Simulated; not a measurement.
The parent structure is CdSe in the zinc blende structure (space group F-43m, No. 216).

```
CdSe
1.0
    0.00000     3.04079     3.04079
    3.04079     0.00000     3.04079
    3.04079     3.04079     0.00000
Cd Se
1 1
Direct
  0.00000   0.00000   0.00000
  0.25000   0.25000   0.25000
```

Cartesian axes are those of the cell as printed.

The values are results of PBEsol (PAW, no spin-orbit coupling), not measurements.

Strains are applied to the cell and any free atomic positions relax.

One change was made to it. Results:

The energy hardly moves; the pressure (mean of the normal stresses, compression positive) stays 0.00 GPa.

Q: Which change produced these results?
A) tensor shear ε_xy = +2.00 %
B) tensor shear ε_xy = +1.71 %
C) tensor shear ε_xy = +0.29 %

A: C, tensor shear ε_xy = +0.29 %. For comparison, the energy relative to the base in the other runs: tensor shear ε_xy = +1.71 % gives +2.3 meV/atom; tensor shear ε_xy = +2.00 % gives +3.2 meV/atom.

Stability against distortions was not tested.
